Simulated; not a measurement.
A run: B in a hypothetical α-Ga-type cell (Cmce), not the icosahedral boron that is stable at such pressures, with a change (P = 10 GPa); the program, PBEsol, PAW, cutoff 420 eV, no SOC.

Input:

Input:
```yaml
crystal:
  lattice:
    - [1.4499284382, -2.6304023129, 0]
    - [1.4499284382, 2.6304023129, 0]
    - [0, 0, 3.2192331161]
  atoms:
    - { symbol: B, position: [0.3436478055, 0.6563521945, 0.589716302] }
    - { symbol: B, position: [0.6563521945, 0.3436478055, 0.410283698] }
    - { symbol: B, position: [0.8436478055, 0.1563521945, 0.910283698] }
    - { symbol: B, position: [0.1563521945, 0.8436478055, 0.089716302] }
basis: { ecutwfc: 420, ecutrho_ratio: 4, xc_grid: 2, fft_grid_basis: typed }
kpoints: { mp_grid: { grid: [13, 13, 10] } }
hamiltonian:
  xc: pbesol
  dispersion: none
  pseudopotentials: { kind: paw }
scf: { occupations: { method: fermi_dirac, width: 0.05 } }
relax: { f_tol: 0.01, max_steps: 60, cell: { stress_tol: 0.02, p_target: 10 } }
output: { forces: true, stress: true }
checkpoint: { write: state.ck, write_every: 1000 }
```

Output (explanatory and most iteration lines left out):

```
Relaxation: its limit of steps is 60 (relax.max_steps)
Pseudopotential: B, paw, valence charge 3
Crystal: 4 atoms, lattice volume = 24.556 Å³
Basis set: ecut = 420 eV, 471 PW (Γ), exchange–correlation on 48×48×48 points (8 copies of the dense FFT grid, shifted against one another)
Bands: 10, of which v1, the nominal top of the filled ones, is band 6 counted from 1 (5 counted from 0)
Symmetry: 8 space group operations
Space group: Cmce (ITA 64), of the structure as read, at distance tolerance 2.9e-5 Å
k-points: 294 of 1690
Functional: x = pbesol(κ = 0.804, μ = 0.12345679012345678), c = pbesol(β = 0.046)
SCF iter   1: F=—  HF=-609.689138 eV  |F-HF|=—  |Δ(HF+E_count)|=         —  Δρ=6.96e-3  dr2=1.49e-2  ethr=1.77e-3  ⟨swp⟩=5.9  Hψ=18777  notcnv=0
SCF iter   2: F=—  HF=-609.684879 eV  |F-HF|=—  |Δ(HF+E_count)|=   4.26e-3  Δρ=4.20e-3  dr2=5.68e-3  ethr=1.24e-4  ⟨swp⟩=1.0  Hψ=5292  notcnv=0
SCF 1 converged in 6 iterations: F = -609.682252 eV  dr2 = 4.97e-12
relax step   1: F+E_penalty+E_count = -609.68225197 eV  Δ(F+E_penalty+E_count) = +0.000e0 eV  max|allowed force component| = 7.606e-5 eV/Å  Δτ_max = 0.0000 Å  P = +7.500 GPa  Ω = 24.556 Å³  (6 SCF iters, dr2 threshold 1.00e-7 eV, accepted)
[... steps 2 to 7 left out ...]
relax step   8: F+E_penalty+E_count = -609.67112723 eV  Δ(F+E_penalty+E_count) = +2.581e-6 eV  max|allowed force component| = 8.844e-5 eV/Å  Δτ_max = 0.0000 Å  P = +10.000 GPa  Ω = 24.352 Å³  stress off target by 3.90e-4 GPa  SCF on the basis re-selected at this cell (its energy is not comparable with the rows above)  (3 SCF iters)
SCF converged after 3 iterations
Free energy (F): -609.671127 eV
Internal energy: -609.669848 eV  (E = F + TS)
E sigma→0 (E₀):  -609.670488 eV
Entropy (-TS):   -0.001279 eV (-0.320 meV/atom)
Fermi energy:    13.036625 eV
--- Forces (eV/Å), atoms counted from 1 ---
  atom   1  B      0.00000000     0.00003243    -0.00008844
  atom   2  B      0.00000000    -0.00003243     0.00008844
  atom   3  B      0.00000000     0.00003243     0.00008844
  atom   4  B     -0.00000000    -0.00003243    -0.00008844
--- Stress (GPa, compression-positive) ---
        9.999621       0.000000       0.000000
        0.000000      10.000170       0.000000
        0.000000       0.000000       9.999610
  P = ⅓ Tr σ = 9.9998 GPa (99.998 kbar)
--- Relaxed structure (6 steps of the walk, 6 accepted, 2 SCFs on fresh bases) ---
  cell:  # Å, volume = 24.3518 Å³
    - [1.4459526435753969, -2.623282365803876, 0.0]
    - [1.4459526435753969, 2.623282365803876, 0.0]
    - [0.0, 0.0, 3.2099741835816613]
  atoms:
    - { symbol: B, position: [0.3435960677959163, 0.656403932204084, 0.5896323604852951] }
    - { symbol: B, position: [0.656403932204084, 0.3435960677959163, 0.41036763951470495] }
    - { symbol: B, position: [0.8435960677959161, 0.15640393220408388, 0.910367639514705] }
    - { symbol: B, position: [0.15640393220408388, 0.8435960677959161, 0.0896323604852951] }
```

Relaxations can't break the symmetry they start with, and stability was not tested.
